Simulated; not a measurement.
## LiF: response to strain

The parent structure is LiF in the rock salt structure (space group Fm-3m, No. 225).

Space group Fm-3m (No. 225); a = b = c = 4.068 Å, α = β = γ = 90.00°

```json
[
 {"atom": "Li", "site": "4a", "symmetry": "m-3m", "x": "0.0000", "y": "0.0000", "z": "0.0000"},
 {"atom": "F", "site": "4b", "symmetry": "m-3m", "x": "0.5000", "y": "0.5000", "z": "0.5000"}
]
```
(The calculation used a cell of 2 atoms; values per cell refer to that cell.)

Strains are applied to the cell and any free atomic positions relax.

Method: PBE, no spin-orbit coupling.

Candidates:
(a) isotropic strain −0.50 %
(b) isotropic strain +3.00 %
(c) isotropic strain −1.50 %

Notes on the quantities. energy relative to the base: free energy F.

### Question
Order them by energy relative to the base, highest first.

### Answer
(b) isotropic strain +3.00 % (+13 meV/atom), (c) isotropic strain −1.50 % (+3.8 meV/atom), (a) isotropic strain −0.50 % (+0.4 meV/atom)

Stability against distortions was not tested.
